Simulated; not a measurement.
Structures of equal composition on the (000-1) surface of 4H silicon carbide (C plane on top): (√3x√3)R30° Au adatom at H3; (√3x√3)R30° Au adatom at T4. The slabs share one bottom face, and each structure is named by its start. These are constructed structures in small cells; real faces may alloy, dewet or reconstruct in larger ones, and not all known structures of the face are among them. Slabs of about 11 Å, Fermi-Dirac smearing of 0.025 eV. Bottom of the slabs: H caps. Relaxed from the named starts with such symmetry as they have, on meshes of like density; energies extrapolated to zero smearing; no spin-orbit coupling, no U. Both structures were run without spin polarisation. Partly filled dangling-bond states on the C face can carry moments, which could change so close an order.

Method: PBE (plane waves to 420 eV, PAW).

### Question
Put the candidates in order of energy per 1x1 cell, lowest first, for PBE without spin polarisation.

### Answer
(√3x√3)R30° Au adatom at H3 (0.000 eV, no gap on the mesh), (√3x√3)R30° Au adatom at T4 (0.020 eV, no gap on the mesh)
